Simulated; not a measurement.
SiO2: pressure series

Take SiO2 (space group Pbcn, No. 60; a = 4.082 Å, b = 5.041 Å, c = 4.496 Å; a cell from a computed database, its experimental status unchecked) as the base.

Cell and atoms are relaxed at each pressure.

Computed with DFT with PBEsol, PAW potentials and a 420 eV plane-wave cutoff, no SOC.

Notes on the quantities. band gap: an upper bound: an edge found on the path is not a true extremum; the base alone.

```json
[
 {"case": "base", "band gap": "5.63 eV", "shortest interatomic distance": "1.769 Å", "density": "4.31 g/cm³"},
 {"case": "pressure −2 GPa", "band gap": "5.52 eV", "shortest interatomic distance": "1.771 Å", "density": "4.29 g/cm³"},
 {"case": "pressure −1 GPa", "band gap": "5.57 eV", "shortest interatomic distance": "1.770 Å", "density": "4.30 g/cm³"},
 {"case": "pressure 0.3 GPa", "band gap": "5.64 eV", "shortest interatomic distance": "1.768 Å", "density": "4.32 g/cm³"},
 {"case": "pressure 0.7 GPa", "band gap": "5.67 eV", "shortest interatomic distance": "1.768 Å", "density": "4.32 g/cm³"},
 {"case": "pressure 1.5 GPa", "band gap": "5.71 eV", "shortest interatomic distance": "1.767 Å", "density": "4.34 g/cm³"},
 {"case": "pressure 3 GPa", "band gap": "5.79 eV", "shortest interatomic distance": "1.764 Å", "density": "4.36 g/cm³"},
 {"case": "pressure 5 GPa", "band gap": "5.89 eV", "shortest interatomic distance": "1.760 Å", "density": "4.38 g/cm³"},
 {"case": "pressure 7.5 GPa", "band gap": "6.02 eV", "shortest interatomic distance": "1.755 Å", "density": "4.42 g/cm³"}
]
```

Load acts through the strain it causes; cell and atoms are relaxed under it. No phonon test of stability was made. No other phases were tried under pressure.
